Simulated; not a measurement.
Subject: the formation energy of SnSiGeC (Pmm2) from the elements. Reaction: C (graphite) + Si (diamond) + Ge (diamond) + Sn (white tin) → SnSiGeC (Pmm2). The sign is products less reactants. The value is per atom of the solid.

SnSiGeC (Pmm2), 4 atoms in the cell; this is a structure built by hand that this text hasn't matched to a measured one, k-point mesh 10×10×8 on the run's own vectors.
```
SnCGeSi
1.0
    3.21768     0.00000     0.00000
    0.00000     3.98479     0.00000
    0.00000     0.00000     5.58785
C Si Ge Sn
1 1 1 1
Direct
  0.00000   0.00000   0.97398
  0.50000   0.00000   0.15282
  0.50000   0.50000   0.39164
  0.00000   0.50000   0.78185
```

C (graphite, P6₃/mmc), 4 atoms in the cell, k-point mesh 18×18×6 on the run's own vectors. Conventional cell: a = 2.465 Å, b = 2.465 Å, c = 6.741 Å, α = 90.00°, β = 90.00°, γ = 120.00°.

Si (diamond, Fd-3m), 2 atoms in the cell, k-point mesh 10×10×10 on the run's own vectors. Conventional cell: a = 5.421 Å, b = 5.421 Å, c = 5.421 Å, α = 90.00°, β = 90.00°, γ = 90.00°.

Ge (diamond, Fd-3m), 2 atoms in the cell, k-point mesh 10×10×10 on the run's own vectors. Conventional cell: a = b = c = 5.7003 Å, α = β = γ = 90.00°.

Sn (white tin, I4₁/amd), 2 atoms in the cell, k-point mesh 22×22×22 on the run's own vectors. Conventional cell: a = b = 5.863 Å, c = 3.168 Å, α = β = γ = 90.00°.

Plane-wave PAW calculations with the program, its PAW set soft_1, cutoff 420 eV, 500 eV for r2SCAN. The structures are at rest with PBE+D3(BJ); other levels are single points on them. Neutral cells; Fermi-Dirac smearing of at most 0.10 eV in the solids, energies taken to zero width. The lattices are those relaxed with PBE+D3(BJ), so at other levels the solids can be strained, which adds to the spread. A dispersion term (D3(BJ), or D4 for r2SCAN) was computed beside these levels and is taken off wherever the name lacks it. Space groups of crystals are read within 0.01 Å. No zero-point or thermal terms. Spin-orbit coupling is left out.

### Question
What value does r2SCAN+D4 give?

### Answer
0.43 eV/atom, for C (graphite) + Si (diamond) + Ge (diamond) + Sn (white tin) → SnSiGeC (Pmm2).

### Question
What do the other levels give, and how wide is the spread?

### Answer
```json
[
 {"Functional": "PBE+D3(BJ)", "value (eV/atom)": "0.43", "less r2SCAN+D4": "0.00"},
 {"Functional": "r2SCAN", "value (eV/atom)": "0.44", "less r2SCAN+D4": "0.01"}
]
```

The levels shown span only 0.01 eV/atom, too little to tell them apart.
